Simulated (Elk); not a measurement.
A self-consistent single point of SrP2Ru2 (I4/mmm, 5 atoms in the cell) with Elk.

Method of the run: PBEsol, spin-orbit coupling in second variation, all-electron FP-LAPW, Elk's shipped species files, LAPW+lo basis run with Elk.

```
CELL_PARAMETERS angstrom
     -2.01529     2.01529     5.69227
      2.01529    -2.01529     5.69227
      2.01529     2.01529    -5.69227
ATOMIC_POSITIONS crystal
  Sr 0.00000 0.00000 0.00000
  P  0.65076 0.65076 0.00000
  P  0.34924 0.34924 0.00000
  Ru 0.25000 0.75000 0.50000
  Ru 0.75000 0.25000 0.50000
```

Reference input (self-consistent single point, DFT, PBEsol, all-electron FP-LAPW, Elk's shipped species files, LAPW+lo basis): xctype = 22; rgkmax = 7.5; stype = 0; swidth = 0.00367493 Ha; ngridk = 7 7 7; gmaxvr = 14 1/bohr; nxoapwlo = 1; rmtscf = 0.85. This run's input differs from it in these lines:

```diff
@@ -5,2 +5,5 @@
   22
+
+spinorb
+  .true.
 
@@ -17,2 +20,8 @@
   0.85
+
+lmaxi
+  3
+
+nempty
+  10
```

Output (repeated stretches shortened):

```
│ Self-consistent loop started │
│ Loop number : 1 │
 total energy                :     -12912.8380732
 total moment                :  -0.2082045537E-19 -0.2613388876E-23  0.1000391353E-24
│ Loop number : 2 │
 total energy                :     -12913.7757164
 total moment                :  -0.6717221831E-19 -0.7482187945E-24 -0.6601879627E-23
RMS change in Kohn-Sham potential (target) :   0.1984643779     (  0.1000000000E-05)
Absolute change in total energy (target)   :   0.9376431543     (  0.1000000000E-03)
│ Loop number : 3 │
 total energy                :     -12913.1788245
   [... lines left out ...]
 total energy                :     -12920.4650028
 total moment                :  -0.9509049520E-21 -0.8774437319E-23 -0.6586133871E-23
RMS change in Kohn-Sham potential (target) :   0.3299638738E-06 (  0.1000000000E-05)
Absolute change in total energy (target)   :   0.3952504594E-03 (  0.1000000000E-03)
│ Loop number : 15 │
 total energy                :     -12920.4649570
 total moment                :  -0.1277651680E-20  0.1035717119E-24 -0.1275885365E-21
RMS change in Kohn-Sham potential (target) :   0.1409088444E-06 (  0.1000000000E-05)
Absolute change in total energy (target)   :   0.5297589632E-04 (  0.1000000000E-03)
Convergence targets achieved

│ Loop number : 16 │

Energies :
 Fermi                       :     0.367775101284
 xc effective B-field        :    -0.308599862283E-09
 external B-field            :      0.00000000000
 total energy                :     -12920.4649211
 (external B-field energy excluded from total)

Density of states at Fermi energy :    46.75393294
 (states/Hartree/unit cell)

Estimated indirect band gap :   0.9068632299E-03
 from k-point     32 to k-point     28
Estimated direct band gap   :   0.1839552943E-01
 at k-point     40

Charges :
 core                        :    104.0000000
 valence                     :    52.00000000
 interstitial                :    12.17219565
 muffin-tins (core leakage)
  species :    1 (Sr)
   atom    1                 :    35.29167763     (  0.3075740879E-03)
  species :    2 (P)
   [... lines left out ...]
  species :    3 (Ru)
   atom    1                 :   0.1017135510E-19  0.2429570929E-24   0.000000000
   atom    2                 :   0.1017135510E-19  0.2429570929E-24   0.000000000
 total in muffin-tins        :   0.1967975535E-19 -0.3037496173E-25  0.2377499766E-23
 total moment                :   0.1967980781E-19 -0.5491866295E-23  0.4085445135E-23

│ Self-consistent loop stopped │
```

The run converged in 16 iterations. The count includes the last loop, which Elk runs after its targets are met. 

The starting cell comes from a database of computed structures (which also holds hypothetical and non-ambient phases and stackings), without a prior relaxation at this level. Values depend on the basis (sphere radii, cutoffs, local orbitals), which need not be converged. The log's line on a gap gives a spacing of levels on this mesh, which the program prints for metals too.

Cost on one core of a shared machine: roughly 4 min.
